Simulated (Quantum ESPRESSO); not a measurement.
# A self-consistent single point of Ba₃ZnN₂O (P4/mmm, 7 atoms in the cell) with Quantum ESPRESSO

Level of theory: PBEsol, GBRV 1.5 ultrasoft (PBESOL) pseudopotentials (plane waves; Quantum ESPRESSO).

Input:

```fortran
&CONTROL
 calculation = 'scf'
 prefix = 'run'
 outdir = './work'
 pseudo_dir = './'
 tprnfor = .true.
 tstress = .true.
/
&SYSTEM
 ibrav = 6
 celldm(1) = 7.73057289
 celldm(3) = 2.2393604448
 nat = 7
 ntyp = 4
 ecutwfc = 50
 ecutrho = 250
 occupations = 'smearing'
 smearing = 'fd'
 degauss = 0.00147
/
&ELECTRONS
 conv_thr = 1.0d-10
/
ATOMIC_SPECIES
Ba   137.3270  ba_pbesol_v1.uspp.F.UPF
Zn    65.3800  zn_pbesol_v1.uspp.F.UPF
N     14.0070  n_pbesol_v1.2.uspp.F.UPF
O     15.9990  o_pbesol_v1.2.uspp.F.UPF
ATOMIC_POSITIONS {angstrom}
Ba    0.00000000    0.00000000    1.99597079
Ba    0.00000000    0.00000000    7.16490121
Ba    2.04542150    2.04542150    4.58043600
Zn    2.04542150    2.04542150    0.00000000
N     2.04542150    2.04542150    7.33364447
N     2.04542150    2.04542150    1.82722753
O     0.00000000    0.00000000    4.58043600
K_POINTS {automatic}
6 6 3  0 0 0
```

The program printed (abridged):

```
     G-vector sticks info
     --------------------
     sticks:   dense  smooth     PW     G-vecs:    dense   smooth      PW
     Sum        1201     949    277                69271    49449    7799

     bravais-lattice index     =            6
     lattice parameter (alat)  =       7.7306  a.u.
     unit-cell volume          =    1034.5680 (a.u.)^3
     number of atoms/cell      =            7
     number of atomic types    =            4
     number of electrons       =        66.00
     number of Kohn-Sham states=           40
     kinetic-energy cutoff     =      50.0000  Ry
     charge density cutoff     =     250.0000  Ry
     scf convergence threshold =      1.0E-10
     mixing beta               =       0.7000
     number of iterations used =            8  plain     mixing
     Exchange-correlation= SLA  PW   PSX  PSC
                           (   1   4  10   8   0   0   0)

     crystal axes: (cart. coord. in units of alat)
               a(1) = (   1.000000   0.000000   0.000000 )
               a(2) = (   0.000000   1.000000   0.000000 )
               a(3) = (   0.000000   0.000000   2.239360 )

     reciprocal axes: (cart. coord. in units 2 pi/alat)
               b(1) = (  1.000000  0.000000  0.000000 )
               b(2) = (  0.000000  1.000000  0.000000 )
               b(3) = (  0.000000  0.000000  0.446556 )

     ./ba_pbesol_v1.uspp.F.UPF
     Pseudo is Ultrasoft + core correction, Zval = 10.0
     Using radial grid of  907 points,  7 beta functions with:
     Q(r) pseudized with  6 coefficients,  rinner =    1.700   1.700   1.700
                                                       1.700   1.700   1.700
                                                       1.700

     ./zn_pbesol_v1.uspp.F.UPF
     Pseudo is Ultrasoft, Zval = 20.0
     Using radial grid of  943 points,  6 beta functions with:
     Q(r) pseudized with  8 coefficients,  rinner =    1.100   1.100   1.100
                                                       1.100   1.100

     ./n_pbesol_v1.2.uspp.F.UPF
     Pseudo is Ultrasoft + core correction, Zval =  5.0
     Using radial grid of  729 points,  4 beta functions with:
     Q(r) pseudized with  8 coefficients,  rinner =    0.900   0.900   0.900

     ./o_pbesol_v1.2.uspp.F.UPF
     Pseudo is Ultrasoft + core correction, Zval =  6.0
     Using radial grid of  737 points,  5 beta functions with:
     Q(r) pseudized with  8 coefficients,  rinner =    0.900   0.900   0.900
                                                       0.900   0.900

     atomic species   valence    mass     pseudopotential
     Ba               10.00   137.32700     Ba( 1.00)
     Zn               20.00    65.38000     Zn( 1.00)
     N                 5.00    14.00700     N ( 1.00)
     O                 6.00    15.99900     O ( 1.00)

     16 Sym. Ops., with inversion, found

   Cartesian axes

     site n.     atom                  positions (alat units)
         1        Ba     tau(   1) = (   0.0000000   0.0000000   0.4879119  )
         2        Ba     tau(   2) = (   0.0000000   0.0000000   1.7514486  )
         3        Ba     tau(   3) = (   0.5000000   0.5000000   1.1196802  )
         4        Zn     tau(   4) = (   0.5000000   0.5000000   0.0000000  )
         5        N      tau(   5) = (   0.5000000   0.5000000   1.7926976  )
         6        N      tau(   6) = (   0.5000000   0.5000000   0.4466628  )
         7        O      tau(   7) = (   0.0000000   0.0000000   1.1196802  )

     number of k points=    20  Fermi-Dirac smearing, width (Ry)=  0.0015
                       cart. coord. in units 2pi/alat
        k(    1) = (   0.0000000   0.0000000   0.0000000), wk =   0.0185185
        k(    2) = (   0.0000000   0.0000000   0.1488520), wk =   0.0370370
        k(    3) = (   0.0000000   0.1666667   0.0000000), wk =   0.0740741
   [... 17 lines left out ...]

     Dense  grid:    69271 G-vectors     FFT dimensions: (  40,  40,  90)

     Smooth grid:    49449 G-vectors     FFT dimensions: (  36,  36,  80)

     Initial potential from superposition of free atoms

     starting charge      65.9584, renormalised to      66.0000

     negative rho (up, down):  2.843E-01 0.000E+00

     Self-consistent Calculation

     iteration #  1     ecut=    50.00 Ry     beta= 0.70
     Davidson diagonalization with overlap
     ethr =  1.00E-02,  avg # of iterations =  2.0

     negative rho (up, down):  2.708E-01 0.000E+00

     total energy              =    -742.77480536 Ry
     estimated scf accuracy    <       3.11650295 Ry

     iteration #  2     ecut=    50.00 Ry     beta= 0.70
     Davidson diagonalization with overlap
     ethr =  4.72E-03,  avg # of iterations =  4.0

     negative rho (up, down):  2.619E-01 0.000E+00

     total energy              =    -741.06737695 Ry
     estimated scf accuracy    <      21.79863766 Ry

     iteration #  3     ecut=    50.00 Ry     beta= 0.70
     Davidson diagonalization with overlap
     ethr =  4.72E-03,  avg # of iterations =  3.9

     negative rho (up, down):  2.593E-01 0.000E+00

     total energy              =    -744.07374235 Ry
     estimated scf accuracy    <       4.72760433 Ry

   [... 11 blocks of this kind left out ...]

     iteration # 15     ecut=    50.00 Ry     beta= 0.70
     Davidson diagonalization with overlap
     ethr =  7.66E-12,  avg # of iterations =  3.9

     negative rho (up, down):  2.596E-01 0.000E+00

     total energy              =    -744.58467516 Ry
     estimated scf accuracy    <          8.8E-10 Ry

     iteration # 16     ecut=    50.00 Ry     beta= 0.70
     Davidson diagonalization with overlap
     ethr =  1.33E-12,  avg # of iterations =  2.0

     negative rho (up, down):  2.596E-01 0.000E+00

     End of self-consistent calculation

          k = 0.0000 0.0000 0.0000 (  6199 PWs)   bands (ev):

  -116.1949 -70.5157 -70.5157 -70.4703 -17.9455 -17.4659 -17.4629  -7.5748
    -3.9645  -3.6439  -3.1035  -3.1035  -3.0460  -2.7650  -2.4699  -2.4699
    -2.3922  -2.3922  -1.8324   2.5028   2.5028   2.5045   2.5604   2.6156
     5.5498   6.9390   7.1164   7.1164   8.1026   8.5965   8.5965   9.2136
     9.2136   9.9565  10.4092  11.2955  12.0565  12.3008  13.0826  13.0827

          k = 0.0000 0.0000 0.1489 (  6211 PWs)   bands (ev):

  -116.1949 -70.5157 -70.5157 -70.4703 -17.9440 -17.4913 -17.4389  -7.5661
    -4.1212  -3.6003  -3.1001  -3.1001  -2.9849  -2.5005  -2.5005  -2.4766
    -2.3648  -2.3648  -2.1057   2.5025   2.5025   2.5604   2.6114   2.6156
     5.5836   6.9823   7.1281   7.1281   7.5293   8.5421   8.5421   9.2946
     9.2946  10.0105  11.0132  11.1156  11.9941  12.1403  12.1403  12.4395

   [... 18 blocks of this kind left out ...]

     the Fermi energy is     9.5897 ev

!    total energy              =    -744.58467516 Ry
     estimated scf accuracy    <          8.5E-11 Ry
     smearing contrib. (-TS)   =      -0.00000000 Ry
     internal energy E=F+TS    =    -744.58467515 Ry

     The total energy is F=E-TS. E is the sum of the following terms:
     one-electron contribution =    -553.82817368 Ry
     hartree contribution      =     306.56967302 Ry
     xc contribution           =    -142.44448950 Ry
     ewald contribution        =    -354.88168500 Ry

     convergence has been achieved in  16 iterations

     negative rho (up, down):  2.596E-01 0.000E+00

     Forces acting on atoms (cartesian axes, Ry/au):

     atom    1 type  1   force =     0.00000000    0.00000000    0.00063647
     atom    2 type  1   force =     0.00000000    0.00000000   -0.00063647
     atom    3 type  1   force =     0.00000000    0.00000000    0.00000000
     atom    4 type  2   force =     0.00000000    0.00000000    0.00000000
     atom    5 type  3   force =     0.00000000    0.00000000   -0.00117225
     atom    6 type  3   force =     0.00000000    0.00000000    0.00117225
     atom    7 type  4   force =     0.00000000    0.00000000    0.00000000

     Total force =     0.001886     Total SCF correction =     0.000009

     negative rho (up, down):  2.596E-01 0.000E+00
          total   stress  (Ry/bohr**3)                   (kbar)     P=      -10.04
  -0.00006571   0.00000000   0.00000000           -9.67        0.00        0.00
   0.00000000  -0.00006571   0.00000000            0.00       -9.67        0.00
   0.00000000   0.00000000  -0.00007329            0.00        0.00      -10.78

   JOB DONE.
```

The run converged in 16 iterations.

The starting cell comes from a database of computed structures (which also holds hypothetical and non-ambient phases and stackings), without a prior relaxation at this level. Its lattice was rescaled by a random factor within 2.5 % of one.

Cost on one core of a shared machine: roughly 2 min.
